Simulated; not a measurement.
Step 1 of the relaxation of Au interstitial started on Se in monolayer 1H WSe2, charge 0: positions (Å) and forces (eV/Å). Level of theory: PBE, PAW (plane waves to 420 eV). 3×3×1 Γ-centred k-points, spin-polarised from a moment of 1 μB. The relaxation began from host sites, with small random moves. Other starts of this defect can end lower.

```
49
Lattice="13.2809 0.0000 0.0000 -6.6404 11.5016 0.0000 0.0000 0.0000 20.0000" Properties=species:S:1:pos:R:3:forces:R:3 pbc="T T T"
W     -0.0052     1.9210     9.9939    0.1033   -0.0401    0.3142
Se     1.6488     0.9673    11.7365    0.0863   -0.1159   -0.8719
Se     1.6591     0.9602     8.3305    0.0013   -0.0343   -0.0213
W     -1.6613     4.7857     9.9941    0.0204    0.1277    0.2160
Se     0.0087     3.8331    11.6804   -0.1777    0.0513   -0.0359
Se    -0.0024     3.8339     8.3131    0.0134   -0.0006    0.0251
W     -3.3185     7.6672     9.9912   -0.1118   -0.0167    0.3062
Se    -1.6675     6.7092    11.6835    0.0986   -0.0152   -0.1945
Se    -1.6681     6.7097     8.3176    0.1194   -0.0282    0.0109
W     -4.9864    10.5373     9.9968    0.0448    0.1655    0.4600
Se    -3.3163     9.5850    11.6863   -0.0679   -0.0768   -0.1164
Se    -3.3219     9.5873     8.3302   -0.0213   -0.0163   -0.1553
W      3.3238     1.9096    10.0038   -0.2202    0.0891    0.1051
Se     4.9812     0.9571    11.6694    0.0688   -0.0424    0.1088
Se     4.9753     0.9578     8.3143    0.0063   -0.0679    0.0624
W      1.6517     4.7939    10.0027    0.1866   -0.1386   -0.1201
Se     3.3177     3.8253    11.6772   -0.0115    0.0922    0.0198
Se     3.3229     3.8382     8.3143   -0.0497   -0.0807    0.1849
W      0.0023     7.6737     9.9936   -0.0482   -0.1899    0.1925
Se     1.6654     6.7026    11.6812   -0.0501    0.1356   -0.0813
Se     1.6679     6.7048     8.3221   -0.0566    0.0620    0.0044
W     -1.6619    10.5351    10.0036    0.0690    0.1631   -0.1135
Se     0.0034     9.5923    11.6749   -0.0394   -0.1162    0.0727
Se     0.0082     9.5816     8.3196   -0.1381    0.0348   -0.0650
W      6.6389     1.9154     9.9913    0.0030   -0.0369    0.1609
Se     8.3059     0.9657    11.6780   -0.1369   -0.0972    0.0017
Se     8.2930     0.9598     8.3171    0.0824   -0.0300    0.0165
W      4.9774     4.7916    10.0085    0.0367   -0.0126   -0.2468
Se     6.6329     3.8292    11.6799    0.0766   -0.0076   -0.0190
Se     6.6389     3.8263     8.3264   -0.0570    0.1085   -0.0892
W      3.3258     7.6743     9.9975   -0.1388   -0.1483    0.1485
Se     4.9854     6.7037    11.6733   -0.1048    0.0685    0.1530
Se     4.9776     6.7152     8.3279    0.0423   -0.0970   -0.0648
W      1.6516    10.5434     9.9971    0.1694    0.1067    0.0314
Se     3.3120     9.5876    11.6805    0.0817    0.0210   -0.0646
Se     3.3125     9.5807     8.3192    0.0962    0.1027    0.0385
W      9.9554     1.9131    10.0062    0.1150    0.0001   -0.1730
Se    11.6267     0.9637    11.6826   -0.0918   -0.0837   -0.0849
Se    11.6165     0.9560     8.3143    0.0057   -0.0042    0.1086
W      8.2972     4.7855     9.9952    0.0305    0.1282    0.1490
Se     9.9538     3.8291    11.6816    0.0517    0.0543   -0.0626
Se     9.9654     3.8268     8.3248   -0.0817   -0.0080   -0.0553
W      6.6335     7.6677    10.0058    0.2317   -0.0528   -0.1611
Se     8.2978     6.7100    11.6868    0.0493   -0.0498   -0.2058
Se     8.3043     6.7087     8.3136   -0.1036   -0.0181    0.1282
W      4.9886    10.5396    10.0005   -0.1685    0.0615    0.0144
Se     6.6406     9.5768    11.6826   -0.0265    0.0311    0.0024
Se     6.6401     9.5779     8.3158    0.0114    0.0192    0.0281
Au     1.7043     0.9814    14.2718    0.0002    0.0029   -0.0597
```

The cell's energy here lies 0.073 eV above the relaxed end, reached after 4 steps.
